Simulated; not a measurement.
**Effect of pressure 3 GPa on ZrO2**

The parent structure is ZrO₂ (space group Pca2_1, No. 29; a = 5.2868 Å, b = 5.0727 Å, c = 5.0983 Å).

One thing is altered: a hydrostatic pressure of 3 GPa.

Calculations: DFT with r2SCAN, PAW potentials and a 500 eV plane-wave cutoff, without spin-orbit coupling. Settings: 5×5×5 k-points, 0.05 eV Fermi–Dirac smearing.

Volume per atom: 11.23 Å³ (base 11.39 Å³)
Density: 6.07 g/cm³ (base 5.99 g/cm³)
Shortest interatomic distance: 2.033 Å (base 2.038 Å)
Enthalpy H = E + PV relative to the base's energy: +0.21 eV/atom
Band gap: 4.43 eV (base 4.40 eV)
Gap character: indirect, Γ → Y (base indirect, Γ → mesh point (0.2, 0.4, 0.4))
Smallest direct gap: 4.53 eV (base 4.52 eV)
Width of the top valence band: 0.82 eV (base 0.83 eV)
Valence-band top at Γ (three highest levels, from the VBM): 0.00, -0.11, -0.26 eV (base 0.00, -0.12, -0.27 eV)

Final structure:

```xyz
12
Lattice="5.2609 0.0000 0.0000 0.0000 5.0514 0.0000 0.0000 0.0000 5.0727" Properties=species:S:1:pos:R:3 pbc="T T T"
Zr     0.1624     1.3498     1.2533
Zr     5.0985     3.7016     3.7897
Zr     2.7928     3.7016     1.2533
Zr     2.4681     1.3498     3.7897
O      1.9369     0.3585     0.5597
O      3.3241     4.6929     3.0960
O      4.5673     4.6929     0.5597
O      0.6936     0.3585     3.0960
O      1.2234     2.7211    -0.0071
O      4.0375     2.3303     2.5293
O      3.8539     2.3303    -0.0071
O      1.4071     2.7211     2.5293
```

Cost of the whole job for the changed cell (relaxation, final SCF and bands): around 7 core-minutes (rough).

Load acts through the strain it causes; cell and atoms are relaxed under it. Whether these cells are dynamically stable was not tested. This is not the structure that ZrO2 has at room temperature and ambient pressure.
